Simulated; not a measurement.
A structure of (Al,Ga)2O3 alloy cell AlGa3O6 (corundum start) off equilibrium:

```
CELL_PARAMETERS angstrom
      7.49490     4.32719    -0.00055
     -2.49753     4.32586    -0.00026
     -0.00039    -0.00104    13.48900
ATOMIC_POSITIONS crystal
  Al 0.00183 0.99718 0.85123
  Ga 0.49932 0.50188 0.85719
  Al 0.33275 0.00272 0.18297
  Ga 0.17311 0.49670 0.52165
  Ga 0.83249 0.49671 0.18880
  Ga 0.66046 0.00384 0.52481
  Ga 0.00338 0.00696 0.35740
  Ga 0.49661 0.49291 0.35805
  Al 0.33506 0.99849 0.68513
  Al 0.16678 0.50019 0.01683
  Ga 0.83082 0.50026 0.68863
  Ga 0.66625 0.00048 0.02320
  Ga 0.00511 0.99560 0.14244
  Ga 0.49428 0.50357 0.14478
  Al 0.33395 0.99768 0.48332
  Ga 0.16812 0.49631 0.80770
  Ga 0.83339 0.50310 0.47672
  Ga 0.66607 0.00315 0.81017
  Ga 0.00309 0.99991 0.64289
  Al 0.49641 0.49913 0.64993
  Ga 0.32711 0.99963 0.97672
  Ga 0.16960 0.50738 0.30788
  Ga 0.84002 0.50131 0.97513
  Ga 0.66325 0.99332 0.30933
  O  0.01813 0.65261 0.41633
  O  0.50647 0.14445 0.42112
  O  0.34810 0.65808 0.74543
  O  0.18582 0.16640 0.08372
  O  0.85474 0.15391 0.75347
  O  0.68097 0.64938 0.08238
  O  0.81688 0.15234 0.41872
  O  0.31976 0.66279 0.41936
  O  0.15923 0.13794 0.75173
  O  0.99327 0.64447 0.07991
  O  0.64502 0.65116 0.74765
  O  0.48173 0.14642 0.08590
  O  0.98722 0.35314 0.58525
  O  0.47845 0.83850 0.58575
  O  0.31676 0.35865 0.91964
  O  0.15978 0.85717 0.24671
  O  0.82543 0.85111 0.91326
  O  0.64950 0.34831 0.25219
  O  0.83213 0.80578 0.58386
  O  0.33966 0.29642 0.58683
  O  0.15839 0.80145 0.91684
  O  0.00143 0.30476 0.25201
  O  0.66726 0.30470 0.91629
  O  0.49050 0.80920 0.24670
  O  0.18898 0.85419 0.58387
  O  0.67278 0.35378 0.58744
  O  0.51295 0.85326 0.91583
  O  0.34710 0.33614 0.24929
  O  0.02176 0.33115 0.91707
  O  0.85010 0.84697 0.24908
  O  0.17553 0.18955 0.42144
  O  0.66397 0.69701 0.41638
  O  0.49391 0.19614 0.74728
  O  0.32320 0.69790 0.08270
  O  0.99866 0.70126 0.75206
  O  0.83514 0.19510 0.08364
```

Method: PBE (plane waves to 420 eV, PAW). Scalar-relativistic, without spin–orbit coupling. Its k-point mesh 3×4×2, Fermi–Dirac width 0.01 eV.

Q: What forces act on the atoms (eV/Å, in the order given), and what is the pressure?

A: 
```tsv
atom	Fx	Fy	Fz
Al1	0.031	0.045	-0.047
Ga2	-0.032	-0.004	-0.081
Al3	-0.006	0.055	-0.045
Ga4	-0.055	0.003	0.052
Ga5	0.039	-0.007	-0.047
Ga6	0.045	-0.001	-0.033
Ga7	0.003	0.002	-0.073
Ga8	-0.010	-0.011	-0.058
Al9	-0.025	0.008	-0.002
Al10	0.046	-0.003	-0.101
Ga11	0.050	0.062	0.073
Ga12	-0.022	0.007	-0.073
Ga13	-0.077	-0.015	0.010
Ga14	0.063	0.023	-0.037
Al15	0.020	-0.050	0.040
Ga16	-0.022	0.008	0.029
Ga17	-0.010	0.044	0.071
Ga18	-0.001	-0.035	-0.031
Ga19	-0.011	-0.001	0.038
Al20	-0.031	0.001	0.043
Ga21	0.067	0.045	-0.087
Ga22	-0.003	0.018	0.130
Ga23	-0.043	-0.061	0.011
Ga24	0.013	-0.001	0.101
O25	-0.062	-0.009	-0.002
O26	0.052	0.051	-0.115
O27	-0.011	-0.024	0.103
O28	-0.084	-0.009	0.063
O29	-0.070	-0.078	-0.056
O30	0.031	-0.023	0.036
O31	0.036	-0.023	-0.060
O32	0.007	-0.007	-0.133
O33	-0.048	0.051	0.006
O34	-0.076	-0.023	0.127
O35	0.074	0.100	0.066
O36	0.028	0.086	-0.016
O37	-0.023	-0.038	-0.099
O38	0.112	0.036	-0.026
O39	0.062	-0.031	-0.030
O40	-0.042	-0.068	0.107
O41	-0.061	-0.049	0.122
O42	0.020	0.009	-0.045
O43	0.000	0.032	-0.038
O44	-0.043	0.042	-0.038
O45	0.011	0.048	0.045
O46	-0.031	-0.054	-0.027
O47	0.023	0.004	0.023
O48	0.107	0.031	0.096
O49	-0.071	-0.142	-0.005
O50	0.069	0.007	-0.127
O51	0.039	0.018	0.097
O52	-0.010	0.027	0.070
O53	-0.085	-0.034	0.008
O54	-0.044	0.007	0.050
O55	-0.107	-0.038	-0.133
O56	0.044	0.032	-0.024
O57	0.080	0.009	0.064
O58	0.050	0.006	0.038
O59	0.020	-0.059	-0.038
O60	-0.025	-0.021	0.011
```

Pressure: 0.25 GPa.
